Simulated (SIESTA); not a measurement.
Band structure of the (111) slab of Ti (cut from a parent of space group no. 194; 16 atoms in the cell).

```xyz
16
Lattice="5.1408 0.0000 0.0000 -2.5704 4.9210 0.0000 0.0000 0.0000 22.4965" Properties=species:S:1:pos:R:3 pbc="T T T"
Ti     4.1712     1.5060     6.0000
Ti     2.4576     3.7427     6.6998
Ti     1.6009     1.0584     7.3995
Ti    -0.1127     3.2952     8.0993
Ti     4.1712     0.6109     8.7990
Ti     2.4576     2.8476     9.4988
Ti     1.6009     0.1634    10.1986
Ti    -0.1127     2.4001    10.8983
Ti     1.6009     4.6369    11.5981
Ti     2.4576     1.9526    12.2979
Ti    -0.9695     4.1893    12.9976
Ti    -0.1127     1.5051    13.6974
Ti     1.6009     3.7418    14.3972
Ti     2.4576     1.0575    15.0969
Ti    -0.9695     3.2943    15.7967
Ti    -0.1127     0.6100    16.4965
```

Method: GGA PBE, numerical atomic orbitals TZP, PseudoDojo PBE standard norm-conserving potentials (rewritten from UPF to PSML) in SIESTA.

Settings: XC.functional = GGA; XC.authors = PBE; potentials = PseudoDojo PBE standard; PAO.BasisSize = TZP; PAO.EnergyShift = 0.005 Ry; MeshCutoff = 350 Ry; kgrid.MonkhorstPack = 5 5 1; OccupationFunction = FD; ElectronicTemperature = 0.1 eV; MaxSCFIterations = 150; SCF.Mixer.Method = Broyden; SCF.Mixer.Weight = 0.1; SCF.Mixer.History = 6; SCF.DM.Tolerance = 1.0E-04.

The starting cell comes from a database of computed structures (which also holds hypothetical and non-ambient phases and stackings), without a prior relaxation at this level. The slab is cut from that crystal, and its faces are unrelaxed. Its lattice was rescaled in the plane by a random factor within 2.5 % of one. Spin polarisation is off. Values carry the incompleteness of an atom-centred basis.

Levels in eV from the Fermi level, bands 93 to 98:
| point | 93 | 94 | 95 | 96 | 97 | 98 |
|---|---|---|---|---|---|---|
| Γ | -0.19 | -0.18 | -0.09 | 0.00 | 0.07 | 0.11 |
| X | -0.32 | -0.31 | -0.25 | -0.02 | 0.02 | 0.15 |
| A1 | -0.32 | -0.31 | -0.25 | -0.02 | 0.02 | 0.15 |
| Y | -0.28 | -0.09 | -0.07 | 0.02 | 0.05 | 0.20 |

Bands cross the Fermi level along this path, so the cell is metallic at this level.

Higher empty bands are left out: an atom-centred basis made for the valence describes them poorly.
